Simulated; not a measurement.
Worked example: self-consistent single point of the (001) slab of Cd (cut from a parent of space group no. 194; 4 atoms in the cell) in the unnamed code

Method: PBE, PAW files (plane waves; the unnamed code).

Input:

Unnamed-code input:
```yaml
crystal:
  lattice:
    - [2.958470, 0.000000, 0.000000]
    - [-1.479235, 2.562110, 0.000000]
    - [0.000000, 0.000000, 18.828900]
  atoms:
    - { symbol: Cd, position: [0.351747, 0.687631, 0.261993] }
    - { symbol: Cd, position: [0.648115, 0.296852, 0.426377] }
    - { symbol: Cd, position: [0.338471, 0.669148, 0.575991] }
    - { symbol: Cd, position: [0.661667, 0.346369, 0.735633] }
kpoints:
  mp_grid:
    grid: [13, 13, 1]
hamiltonian:
  xc: pbe
  pseudopotentials:
    paw: { folder: ./paw }
    kind: paw
scf:
  occupations:
    method: cold
    width: 0.2
output:
  forces: true
  eigenvalues: true
  stress: true
```

The program printed (abridged):

```
WARN basis.ecutwfc = 420 eV, the default
WARN dft: RAYON_NUM_THREADS=1 ignored (pool sized by the plan → 1); use --threads N
Pseudopotentials: kind: paw
Pseudopotential: Cd, paw, valence charge 20
Crystal: 4 atoms, lattice volume = 142.722 Å³
Basis set: ecut = 420 eV, 2715 PW (Γ), exchange–correlation on 40×40×256 points (8 copies of the dense FFT grid, shifted against one another)
Bands: 48, of which v1, the nominal top of the filled ones, is band 40 counted from 1 (39 counted from 0)
Symmetry: 1 space group operations
Space group: P1 (ITA 1), of the structure as read, at distance tolerance 5.2e-5 Å
k-points: 85 of 169 (time reversal used)
Initial density: superposition of atomic densities (neutral atoms: chi_scale 0, normalization atom)
Initial wavefunctions: pseudopotential atomic-orbital guess
Eigensolver: davidson
Functional: x = pbe(κ = 0.804, μ = 0.2195149727645171), c = pbe(β = 0.06672455060314922)
iter 1 solved again at ethr=1.10e-3 eV; its pass at ethr=3.10e-3 eV (dr2=8.83e-1 eV) is discarded
SCF iter   1: F=—  HF=-33018.089602 eV  |F-HF|=—  |Δ(HF+E_count)|=         —  Δρ=2.23e-2  dr2=8.92e-1  ethr=1.10e-3  ⟨swp⟩=1.0  Hψ=19986  notcnv=0
all-band conjugate gradients solve this SCF's bands
preconditioner: auto → LDOS
SCF iter   2: F=—  HF=-33018.159297 eV  |F-HF|=—  |Δ(HF+E_count)|=   6.97e-2  S|Δr|=    0.00e0  Δρ=2.59e-2  dr2=7.16e-1  ethr=1.10e-3  ⟨swp⟩=2.1  Hψ=7851  notcnv=0  defer=1
SCF iter   3: F=—  HF=-33017.894594 eV  |F-HF|=—  |Δ(HF+E_count)|=   2.65e-1  S|Δr|=    0.00e0  Δρ=5.28e-3  dr2=3.71e-2  ethr=8.95e-4  ⟨swp⟩=2.6  Hψ=8105  notcnv=0  defer=188
SCF iter   4: F=—  HF=-33017.884361 eV  |F-HF|=—  |Δ(HF+E_count)|=   1.02e-2  S|Δr|=    0.00e0  Δρ=6.93e-4  dr2=7.76e-4  ethr=4.63e-5  ⟨swp⟩=2.3  Hψ=6830  notcnv=0  defer=188
SCF iter   5: F=—  HF=-33017.884664 eV  |F-HF|=—  |Δ(HF+E_count)|=   3.03e-4  S|Δr|=    0.00e0  Δρ=4.32e-4  dr2=2.61e-4  ethr=9.70e-7  ⟨swp⟩=2.2  Hψ=6970  notcnv=0  defer=188
SCF iter   6: F=—  HF=-33017.884587 eV  |F-HF|=—  |Δ(HF+E_count)|=   7.68e-5  S|Δr|=    0.00e0  Δρ=5.90e-5  dr2=4.45e-6  ethr=3.27e-7  ⟨swp⟩=2.0  Hψ=5934  notcnv=0  defer=188
SCF iter   7: F=—  HF=-33017.884565 eV  |F-HF|=—  |Δ(HF+E_count)|=   2.23e-5  S|Δr|=    0.00e0  Δρ=1.72e-5  dr2=6.52e-7  ethr=5.56e-9  ⟨swp⟩=2.4  Hψ=7243  notcnv=0  defer=188
SCF iter   8: F=-33017.884565 eV  HF=-33017.884565 eV  |F-HF|=6.18e-8  |Δ(HF+E_count)|=   1.06e-7  S|Δr|=    0.00e0  Δρ=7.09e-6  dr2=7.35e-8  ethr=1.25e-10  ⟨swp⟩=11.2  Hψ=18462  notcnv=0
SCF 1 converged in 8 iterations: F = -33017.884565 eV  dr2 = 7.35e-8
SCF converged after 8 iterations
Stability not checked (fill_not_monotonic)
Free energy (F): -33017.884565 eV
Harris-Foulkes:  -33017.884565 eV  (|F-HF|=6.18e-8)
Internal energy: -33017.877920 eV  (E = F + TS)
E sigma→0 (E₀):  -33017.882350 eV
Entropy (-TS):   -0.006645 eV (-1.661 meV/atom)
Fermi energy:    7.504111 eV
--- Per-component energies (eV) ---
  E_band       = -2149.985672
  E_kinetic    = 1762.138791
  E_local      = -48326.965313  (includes V_loc(G=0)·N_el)
  E_nonlocal   = 472.749858
  E_hartree    = 23474.015519
  E_xc         = -628.412393
  E_vxc        = -787.231148  (∫ρ·V_xc dr)
  E_paw        = -16390.347502  (= ΣΔE_a)
  E_vpaw       = -2218.676861  (= ΣTr[D̂ρ^β])
  E_aug_tail   = 0.001442  (compensation charges beyond the density's cutoff)
  E_ewald      = 6618.941679
  E_smearing   = -0.006645  (= −TS)
  E_closure    = 0.000000  (closes the sum)
  Σ components = -33017.884565   (vs F -33017.884565, Δ=0.00e0)
--- Forces (eV/Å), atoms counted from 1 ---
  atom   1  Cd    -0.00205328    -0.01473272     0.09294816
  atom   2  Cd     0.00230261     0.03387889    -0.05624894
  atom   3  Cd    -0.00624690    -0.01319108     0.02307790
  atom   4  Cd     0.00599695    -0.00595410    -0.05978006
  max |Σ_I F_I| component: 2.94e-6 eV/Å
--- Stress (GPa, compression-positive) ---
        1.207110       0.005532       0.026586
        0.005532       1.170277      -0.029446
        0.026586      -0.029446      -0.653323
  P = ⅓ Tr σ = 0.5747 GPa (5.747 kbar)
  The stress holds the Pulay correction. Without it, at fixed plane waves, as pw.x and ABINIT print it: P = 0.5506 GPa
--- Band table (eV; the first three rows and the last of 85) ---
  k-point 0: bands = ["-95.6043", "-95.5958", "-95.5617", "-95.5597", "-56.6643", "-56.6542", "-56.6141", "-56.6095", "-56.6087", "-56.6043", "-56.6016", "-56.6013", "-56.5732", "-56.5717", "-56.5704", "-56.5694", "-2.3154", "-2.2737", "-2.2414", [...]
  k-point 1: bands = ["-95.6041", "-95.5956", "-95.5615", "-95.5594", "-56.6639", "-56.6538", "-56.6136", "-56.6119", "-56.6103", "-56.6048", "-56.6040", "-56.6022", "-56.5750", "-56.5740", "-56.5727", "-56.5712", "-2.2504", "-2.2089", "-2.1774", [...]
  k-point 2: bands = ["-95.6034", "-95.5948", "-95.5607", "-95.5587", "-56.6630", "-56.6529", "-56.6210", "-56.6138", "-56.6127", "-56.6122", "-56.6046", "-56.6036", "-56.5839", "-56.5817", "-56.5764", "-56.5735", "-2.1243", "-2.0855", "-2.0568", [...]
  k-point 84: bands = ["-95.6000", "-95.5915", "-95.5573", "-95.5554", "-56.6620", "-56.6585", "-56.6541", "-56.6483", "-56.6258", "-56.6246", "-56.6232", "-56.6172", "-56.6056", "-56.6010", "-56.5878", "-56.5852", "-2.3608", "-2.3173", "-2.2902", [...]
```

The run converged in 8 iterations.

The starting cell comes from a database of computed structures (which also holds hypothetical and non-ambient phases and stackings), without a prior relaxation at this level. The slab is cut from that crystal, and its faces are unrelaxed. Its atoms were displaced at random.

Cost on one core of a shared machine: roughly 40 s.
